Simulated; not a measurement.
For Y2N (model structure, started from the Cu2Sb type, P4/mmm, No. 123, run in a cell of 6 atoms; a and c are those of the conventional cell of 3 atoms), LDA (plane waves, PAW) gives:

```
Quantity                    Value
-------------------  ------------
lattice constant a        3.451 Å
lattice parameter c       4.723 Å
bulk modulus B0           109 GPa
cohesive energy      6.48 eV/atom
```

Problem. What does r²SCAN (PAW) give for the same quantities?

Solution. 
- lattice constant a: 3.537 Å (goes up by 2.5 %)
- lattice parameter c: 4.799 Å (increases by 1.6 %)
- bulk modulus: 95.9 GPa (decreases by 12 %)
- cohesive energy: 5.45 eV/atom (drops by 1.03 eV/atom)

Changes are worked out from the printed values.

Unless a cell is named, each level is at its own relaxed cell (LDA 18.74, r²SCAN 20.01 Å³/atom).

Caveats: the bulk modulus is −V dP/dV from two relaxed cells at ±2 % in volume (LDA, r²SCAN). The program's density-functional and Hartree–Fock values are scalar-relativistic unless marked +SOC, with PAW data made under PBE.

A model structure was made by putting elements into a prototype or built by hand; it is no filed structure, need not be a known phase, and can be a saddle point held by its symmetry.

The program is a code for electronic structure.
